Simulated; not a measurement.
Start from NbN in the rock salt structure (space group Fm-3m, No. 225; a = 4.422 Å; relaxed with 0.1 eV smearing). Axes: x, y, z lie along the cube axes.

Method: PBE, no spin-orbit coupling.

Strains are applied to the cell and any free atomic positions relax; under biaxial strain the out-of-plane vector relaxes too.

One change was made to it. Results:

| quantity | base | after |
|---|---|---|
| energy relative to the base (free energy F) | 0 meV/atom | +4.3 meV/atom |
| pressure | 0.0 GPa | 6.5 GPa |
| band gap | zero | zero |

Problem. Name the change that was made.
(A) biaxial strain −4.38 %, plane normal [001], relaxed out of plane
(B) uniaxial strain ε_xx = +1.98 %
(C) isotropic strain −0.67 %

Solution. C, isotropic strain −0.67 %. For comparison, the energy relative to the base in the other runs: biaxial strain −4.38 %, plane normal [001], relaxed out of plane gives +110 meV/atom; uniaxial strain ε_xx = +1.98 % gives +7.8 meV/atom.

Stability against distortions was not tested. The final runs are not spin-polarised.
